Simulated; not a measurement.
## PbO2, pressure series

Base system: PbO₂ in the rutile structure (space group P4_2/mnm, No. 136; a = 4.9983 Å, c = 3.4115 Å).

Cell and atoms are relaxed at each pressure.

Computed with PBEsol, without spin-orbit coupling.

Notes on the quantities. enthalpy: H = E + PV relative to the base's energy.

```
case               lattice parameter a       enthalpy  c/a ratio
-----------------  -------------------  -------------  ---------
base                          499.8 pm              –      0.683
pressure −2 GPa               503.8 pm  -0.18 eV/atom      0.678
pressure −1 GPa               501.7 pm  -0.09 eV/atom      0.680
pressure 0.9 GPa              498.2 pm  +0.08 eV/atom      0.685
pressure 2.1 GPa              496.1 pm  +0.18 eV/atom        ___
pressure 4.5 GPa              492.2 pm  +0.39 eV/atom      0.692
pressure 9 GPa                485.8 pm  +0.77 eV/atom        ___
pressure 15 GPa               478.5 pm  +1.27 eV/atom      0.709
pressure 22.5 GPa             470.7 pm  +1.86 eV/atom      0.720
pressure 30 GPa               463.8 pm  +2.44 eV/atom      0.730
```

**Question.** What belongs in the blanks?

**Answer.** 
- pressure 2.1 GPa, c/a ratio: 0.687
- pressure 9 GPa, c/a ratio: 0.699

A case with no gap was solved on a k-mesh chosen for an insulator, which is coarse for it. Load acts through the strain it causes; cell and atoms are relaxed under it. No phonon test of stability was made. No other phases were tried under pressure. All final runs are without spin polarisation.
